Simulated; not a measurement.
Base system: Sn in the diamond structure (space group Fd-3m, No. 227; a = 6.6558 Å; relaxed with 0.1 eV smearing). Axes: x, y, z lie along the cube axes.

Structures relaxed with PBE (PAW; 420 eV plane waves; scalar-relativistic without spin-orbit coupling), earlier PAW set.

Base:

Simulated powder pattern, Co Kα, λ = 1.79026 Å (kinematic, ideal powder, no thermal factors, no anomalous dispersion; the 10 strongest lines at most, above 2 %, up to 2θ = 90°):

```tsv
2θ (°)	I/Imax (%)	hkl
26.94	100	(111)
44.72	78	(220)
52.98	48	(311)
65.09	13	(400)
71.78	20	(331)
82.43	27	(422)
88.67	16	(511)
```

Modification: the cell is compressed by 2.39 % along x with no lateral relaxation, atoms relaxed at fixed cell.

### Question
How do the reflections move or split?

### Answer

Simulated powder pattern, Co Kα, λ = 1.79026 Å (kinematic, ideal powder, no thermal factors, no anomalous dispersion; the 10 strongest lines at most, above 2 %, up to 2θ = 90°):

```tsv
2θ (°)	I/Imax (%)	hkl
27.17	100	(111)
44.72	27	(022)
45.30	51	(220)
53.11	32	(131)
54.13	15	(311)
65.09	8.8	(040)
72.75	13	(331)
82.84	18	(242)
84.08	8.9	(422)
88.77	8.0	(151)
```

The indices refer to the base's conventional cell; one index is shown for lines that coincide. The space group is now I4_1/amd (No. 141).

The cells carry an imposed strain or load. Stability against distortions was not tested.
